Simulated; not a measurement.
**The (0001) surface of beta Si3N4 in its 1x1 cell (cut with top plane 4 N + 3 Si, bottom plane 4 N + 3 Si), outermost plane spacing 1.46 Å in the ideal cut**

Method: r2SCAN, at the PBE geometry (plane waves to 500 eV, PAW).

Slab: 63 atoms, N36Si27, 11.7 Å thick at the start; k 4x4x1, smearing 0.025 eV, dipole-corrected; single point; on the structure that PBE left under its start's symmetry; no spin, no spin-orbit, no U.

| Item | Result |
|---|---|
| surface energy (mean of both faces) | 2.96 J/m² |
| ionisation potential (bulk valence edge below the top vacuum level) | 6.19 eV |
| electron affinity (the ionisation potential less the bulk band gap) | 1.28 eV |
| gap of the slab on its k-mesh | 2.69 eV |
| highest filled level below the top vacuum level | 6.15 eV |
| cost | very roughly 3.0 core-minutes |
